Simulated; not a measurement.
Defect: interstitial Cu in hexagonal WC, neutral cell. Calculation: PBE, PAW (plane waves to 420 eV).

Settings: 54 host sites, the relaxed PBE lattice, a 3×3×3 k-point mesh shifted by half a step along c, smearing 0.10 eV, spin-restricted, no image-charge correction. Static, classical nuclei. Spin-orbit coupling is left out. Sites that were not tried may lie lower.

Barriers: single points on a 4×4×4 k-point mesh shifted by half a step along c at the bands' geometries.

Relaxed starting cell (atoms counted from 1):

```yaml
crystal:
  lattice:
    - [8.76617, 0.00000, 0.00000]
    - [-4.38308, 7.59172, 0.00000]
    - [0.00000, 0.00000, 8.54017]
  atoms:
    - { symbol: W, position: [0.99849, 0.00192, 0.99928] }
    - { symbol: W, position: [0.99848, 0.00192, 0.33576] }
    - { symbol: W, position: [0.99954, 0.00086, 0.66752] }
    - { symbol: W, position: [0.99848, 0.33194, 0.99928] }
    - { symbol: W, position: [0.99848, 0.33194, 0.33576] }
    - { symbol: W, position: [0.99955, 0.33407, 0.66752] }
    - { symbol: W, position: [0.98511, 0.66024, 0.99288] }
    - { symbol: W, position: [0.98510, 0.66025, 0.34215] }
    - { symbol: W, position: [0.99971, 0.66755, 0.66752] }
    - { symbol: W, position: [0.34016, 0.01529, 0.99289] }
    - { symbol: W, position: [0.34015, 0.01529, 0.34216] }
    - { symbol: W, position: [0.33285, 0.00068, 0.66752] }
    - { symbol: W, position: [0.33308, 0.33423, 0.00036] }
    - { symbol: W, position: [0.33308, 0.33423, 0.33468] }
    - { symbol: W, position: [0.33263, 0.33400, 0.66752] }
    - { symbol: W, position: [0.34016, 0.66025, 0.99289] }
    - { symbol: W, position: [0.34016, 0.66025, 0.34215] }
    - { symbol: W, position: [0.33285, 0.66754, 0.66752] }
    - { symbol: W, position: [0.66846, 0.00192, 0.99928] }
    - { symbol: W, position: [0.66845, 0.00192, 0.33576] }
    - { symbol: W, position: [0.66633, 0.00085, 0.66752] }
    - { symbol: W, position: [0.66617, 0.33423, 0.00036] }
    - { symbol: W, position: [0.66616, 0.33423, 0.33468] }
    - { symbol: W, position: [0.66639, 0.33401, 0.66752] }
    - { symbol: W, position: [0.66617, 0.66732, 0.00036] }
    - { symbol: W, position: [0.66617, 0.66733, 0.33468] }
    - { symbol: W, position: [0.66639, 0.66777, 0.66752] }
    - { symbol: C, position: [0.10998, 0.22268, 0.16752] }
    - { symbol: C, position: [0.11058, 0.22298, 0.50207] }
    - { symbol: C, position: [0.11058, 0.22298, 0.83297] }
    - { symbol: C, position: [0.10047, 0.53597, 0.16752] }
    - { symbol: C, position: [0.10999, 0.55496, 0.50133] }
    - { symbol: C, position: [0.10999, 0.55496, 0.83371] }
    - { symbol: C, position: [0.10052, 0.89993, 0.16752] }
    - { symbol: C, position: [0.10999, 0.89042, 0.50133] }
    - { symbol: C, position: [0.10999, 0.89042, 0.83371] }
    - { symbol: C, position: [0.44536, 0.22570, 0.16752] }
    - { symbol: C, position: [0.44622, 0.22743, 0.50427] }
    - { symbol: C, position: [0.44622, 0.22743, 0.83077] }
    - { symbol: C, position: [0.44536, 0.55505, 0.16752] }
    - { symbol: C, position: [0.44622, 0.55418, 0.50427] }
    - { symbol: C, position: [0.44622, 0.55418, 0.83076] }
    - { symbol: C, position: [0.46443, 0.89990, 0.16751] }
    - { symbol: C, position: [0.44544, 0.89041, 0.50133] }
    - { symbol: C, position: [0.44544, 0.89040, 0.83371] }
    - { symbol: C, position: [0.77771, 0.22268, 0.16752] }
    - { symbol: C, position: [0.77742, 0.22298, 0.50207] }
    - { symbol: C, position: [0.77742, 0.22298, 0.83297] }
    - { symbol: C, position: [0.77470, 0.55505, 0.16752] }
    - { symbol: C, position: [0.77297, 0.55418, 0.50428] }
    - { symbol: C, position: [0.77297, 0.55418, 0.83077] }
    - { symbol: C, position: [0.77772, 0.89042, 0.16752] }
    - { symbol: C, position: [0.77742, 0.88982, 0.50207] }
    - { symbol: C, position: [0.77742, 0.88982, 0.83297] }
    - { symbol: Cu, position: [0.22180, 0.77860, 0.16752] }
```

End state 1 differs by these moves (Å; atoms that move under 0.08 Å are left out):

```tsv
atom	element	Δx	Δy	Δz
7	W	0.10	0.06	0.06
8	W	0.00	0.00	-0.14
9	W	-0.10	-0.06	0.06
10	W	0.00	-0.11	0.06
11	W	0.00	0.00	-0.14
12	W	0.00	0.11	0.06
16	W	-0.10	0.06	0.06
17	W	0.00	0.00	-0.14
18	W	0.10	-0.06	0.06
31	C	0.00	0.14	-0.01
32	C	0.00	-0.14	-0.01
34	C	0.12	-0.07	-0.01
35	C	-0.12	0.07	-0.01
43	C	-0.12	-0.07	-0.01
44	C	0.12	0.07	-0.01
55	Cu	0.00	0.00	2.84
```

### Question
Estimate the forward and backward barriers to end state 1 that PBE, PAW returns for this input.

### Answer
forward 5.92 eV, backward 5.92 eV; at the saddle point atom 55 has neighbours 6 C at 2.23; 3 W at 2.06 Å. The saddle point's order was not checked, and it lies on a symmetry element of the cell, where a band can be held.
